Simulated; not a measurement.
# How far PBE and PBEsol part for FeS2, pressure 15 GPa

Take FeS2 (space group Pnnm, No. 58; a = 4.439 Å, b = 5.409 Å, c = 3.390 Å; non-magnetic) as the base.

(Cell as relaxed with PBE.)

Levels (PAW): PBE (420 eV, no spin-orbit coupling); PBEsol (420 eV, no SOC).

Each level relaxes its own structure.

```tsv
base	PBE	PBEsol
volume per atom	13.57 Å³	12.98 Å³
band gap	0.88 eV	0.92 eV
```

The change: a hydrostatic pressure of 15 GPa.

```tsv
quantity	PBE	PBEsol
gap character	indirect, k = (3/8, 0, 0) in the run's primitive reciprocal basis → T	?
smallest direct gap	1.35 eV	?
band gap	1.06 eV	?
```

Given the PBE results, estimate those of PBEsol.


- gap character, PBEsol: indirect, k = (3/8, 0, 0) in the run's primitive reciprocal basis → T
- smallest direct gap, PBEsol: 1.37 eV
- band gap, PBEsol: 1.08 eV

PBE's smallest direct gap lies 0.014 eV below PBEsol's; PBE's band gap lies 0.02 eV below PBEsol's; the two agree on the gap character. Neither level is exact; PBEsol is the comparison here, not a measurement.

Load acts through the strain it causes; cell and atoms are relaxed under it. Whether these cells are dynamically stable was not tested. No other phases were tried under pressure. Starting moments died away, wholly or in part, for the base; another magnetic solution may exist. All final runs are without spin polarisation.
